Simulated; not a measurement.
Consider Pt in the fcc (Cu type) structure (space group Fm-3m, No. 225; relaxed with 0.1 eV smearing).

```xyz
1
Lattice="0.0000 1.9860 1.9860 1.9860 0.0000 1.9860 1.9860 1.9860 0.0000" Properties=species:S:1:pos:R:3 pbc="T T T"
Pt     0.0000     0.0000     0.0000
```

Cartesian axes are those of the cell as printed.

Computed with PBE (PAW, no SOC).

Strains are applied to the cell and any free atomic positions relax; under biaxial strain the out-of-plane vector relaxes too; under stress the whole cell relaxes.

One change was made to it. Results:

```csv
quantity,base,after
volume per atom,15.67 Å³,15.26 Å³
energy relative to the base (free energy F),0 meV/atom,+45 meV/atom
```

Task: Name the change that was made.
A) biaxial strain −4.02 %, plane normal [001], relaxed out of plane
B) uniaxial stress, 3 GPa tension along x
C) isotropic strain +2.20 %
D) biaxial strain −2.48 %, plane normal [111], relaxed out of plane

Result: A, biaxial strain −4.02 %, plane normal [001], relaxed out of plane. For comparison, the volume per atom in the other runs: biaxial strain −2.48 %, plane normal [111], relaxed out of plane gives 15.35 Å³; uniaxial stress, 3 GPa tension along x gives 15.74 Å³; isotropic strain +2.20 % gives 16.72 Å³.

Stability under load was not tested beyond the relaxation. All final runs are without spin polarisation. Pt lies near a magnetic instability that expansion can trigger; it was not tested.
